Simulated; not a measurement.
Start of a relaxation of (Ge)2/(Sn)6 zinc blende (001) superlattice on Ge:

```xyz
16
Lattice="4.0777 0.0000 0.0000 0.0000 4.0777 0.0000 0.0000 0.0000 27.5342" Properties=species:S:1:pos:R:3 pbc="T T T"
Ge     0.0000     0.0000     0.0000
Ge     2.0388     0.0000     1.4377
Ge     2.0388     2.0388     2.8753
Ge     0.0000     2.0388     4.3130
Sn     0.0000     0.0000     5.9395
Sn     2.0388     0.0000     7.7548
Sn     2.0388     2.0388     9.5701
Sn     0.0000     2.0388    11.3854
Sn     0.0000     0.0000    13.2007
Sn     2.0388     0.0000    15.0160
Sn     2.0388     2.0388    16.8313
Sn     0.0000     2.0388    18.6466
Sn     0.0000     0.0000    20.4619
Sn     2.0388     0.0000    22.2771
Sn     2.0388     2.0388    24.0924
Sn     0.0000     2.0388    25.9077
```

These are PBE (plane waves to 420 eV, PAW) values and carry that method's errors. Spin–orbit coupling is left out. Its k-point mesh 8×8×1, Fermi–Dirac width 0.01 eV.

Held fixed: cell quantities a, b, angles; free forces relaxed under 0.02 eV/Å.

Task: What does it relax into, and how much energy is released?

Result: The energy falls by 0.448 eV, and the end has space group Pmma, which the start had and the run cannot lower.

```xyz
16
Lattice="4.0777 0.0000 0.0000 0.0000 4.0777 0.0000 0.0000 0.0000 29.3677" Properties=species:S:1:pos:R:3 pbc="T T T"
Ge     0.0000     0.0000     0.1252
Ge     2.0388     0.0000     1.5723
Ge     2.0388     2.0388     3.0279
Ge     0.0000     2.0388     4.4750
Sn     0.0000     0.0000     6.1473
Sn     2.0388     0.0000     8.1084
Sn     2.0388     2.0388    10.0661
Sn     0.0000     2.0388    12.0352
Sn     0.0000     0.0000    14.0115
Sn     2.0388     0.0000    15.9941
Sn     2.0388     2.0388    17.9737
Sn     0.0000     2.0388    19.9563
Sn     0.0000     0.0000    21.9327
Sn     2.0388     0.0000    23.9017
Sn     2.0388     2.0388    25.8594
Sn     0.0000     2.0388    27.8205
```
